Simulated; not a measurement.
A working input for a (101) slab of InPd (cut from a parent of space group no. 221; 6 atoms in the cell) (DFT, PBE, plane waves, PAW files):

Input:
```yaml
crystal:
  lattice:
    - [3.22083900, 0.00000000, 0.00000000]
    - [0.00000000, 4.55495400, 0.00000000]
    - [0.00000000, 0.00000000, 20.62710000]
  atoms:
    - { symbol: In, position: [0.00000000, 0.75000000, 0.38783900] }
    - { symbol: In, position: [0.00000000, 0.25000000, 0.49999800] }
    - { symbol: In, position: [0.00000000, 0.75000000, 0.61216100] }
    - { symbol: Pd, position: [0.50000000, 0.25000000, 0.38783900] }
    - { symbol: Pd, position: [0.50000000, 0.75000000, 0.49999800] }
    - { symbol: Pd, position: [0.50000000, 0.25000000, 0.61216100] }
kpoints:
  mp_grid: { grid: [10, 7, 1] }
hamiltonian:
  xc: pbe
  pseudopotentials: { paw: { folder: ./paw }, kind: paw }
efield:
  axis: 3
  dipole_correction: true
scf:
  occupations: { method: methfessel_paxton, width: 0.1 }
output:
  forces: true
  eigenvalues: true
```

The run converged in 11 iterations: free energy E − TS (on the zero of these files) -37713.9018 eV; Fermi level (on the code's own zero) 2.75 eV; largest force (vector length) 0.880 eV/Å. Each of these slips is then made, one at a time:

(1)
```diff
+    - { symbol: In, position: [0.00000000, 0.75000000, 0.38783900] }
```

(2)
```diff
-  mp_grid: { grid: [10, 7, 1] }
+  mp_grid: { grid: [10, 7, 4] }
```

**Question.** How does each altered input end?

**Answer.** 
(1) One atom entered twice. The program stopped before any SCF iteration.
```
Error: atoms 0 (In) and 6 (In) coincide: fractional positions [0.0, 0.75, 0.387839] and [0.0, 0.75, 0.387839] are 0.00e0 Å apart, within the symmetry tolerance 1e-5 (fractional) on every axis — remove the duplicate or separate the sites (indices count the expanded atom list at the failing check: the typed cell's during the `space_group:` round-trip [...]
```

(2) K-points along the vacuum direction. The run converged in 11 iterations, and against the sound input the free energy hardly moves (within 1 meV/atom) and the largest force stays at 0.880 eV/Å.

The starting cell comes from a database of computed structures (which also holds hypothetical and non-ambient phases and stackings), without a prior relaxation at this level. The slab is cut from that crystal, and its faces are unrelaxed. Its lattice was rescaled in the plane by a random factor within 2.5 % of one. Spin polarisation is off.

Left out of this page: 2 runs of the series outside the window shown, repeating another row's setting, or not comparable; 1 run of the series stopped by limits of time or memory.
